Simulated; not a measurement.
Base system: Cu in the fcc (Cu type) structure (space group Fm-3m, No. 225).

```
CELL_PARAMETERS angstrom
      0.00000     1.81485     1.81485
      1.81485     0.00000     1.81485
      1.81485     1.81485     0.00000
ATOMIC_POSITIONS crystal
  Cu 0.00000 0.00000 0.00000
```

The other end (x = 1) is Al in the fcc (Cu type) structure (space group Fm-3m, No. 225): 16.49 Å³/atom, gap zero.

Level of theory: PBE, no spin-orbit coupling.

Base values:

- Volume per atom = 11.96 Å³

One thing is altered: Al replaces 50.0 % of the Cu, ordered in a cell of 4 atoms (starting symmetry C2/m) and fully relaxed.

Starting cell:

```
CELL_PARAMETERS angstrom
      0.00000    -1.92303    -1.92303
     -1.92303    -1.92303     3.84605
     -3.84605     1.92303    -1.92303
ATOMIC_POSITIONS crystal
  Cu 0.00000 0.00000 0.00000
  Al 0.50000 0.00000 0.50000
  Cu 0.75000 0.50000 0.25000
  Al 0.25000 0.50000 0.75000
```

Q: Estimate the effect on the mixing energy and volume per atom.

A: The mixing energy comes out as -0.14 eV/atom (to 0.01 eV only: unlike meshes or grids); the volume per atom goes up by 1.71 Å³, from 11.96 Å³ to 13.67 Å³.

These are small ordered cells, not random alloys; other orderings at the same x differ. No phonon test of stability was made. All final runs are without spin polarisation.
